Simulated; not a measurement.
Input:

```xyz
6
Lattice="3.1148 0.0000 0.0000 -1.5574 2.6975 0.0000 0.0000 0.0000 11.7723" Properties=species:S:1:pos:R:3 pbc="T T T"
W      0.0000     1.7983     2.9431
W      1.5574     0.8992     8.8292
S      0.0000     1.7983     7.2571
S      1.5574     0.8992     4.5152
S      1.5574     0.8992     1.3709
S      0.0000     1.7983    10.4014
```

Method: PBEsol+D3BJ, rigid bands (plane waves, PAW, scalar-relativistic). Cell: cell and atoms relaxed with PBEsol+d3bj.

Problem. What conductivity effective mass do dilute electrons have at 300 K?

Solution. 0.48 (x), 0.48 (y), 0.41 (z) mₑ.

Problem. And the band gap?

Solution. 0.65 eV at this level; semilocal functionals usually fall short of the measured gap.

Rigid bands, one relaxation time for all states, no polarons. Spin-orbit coupling is left out; with an element as heavy as tungsten it can shift the band edges and change the masses. Geometry: cell and atoms relaxed with PBEsol+D3(BJ).
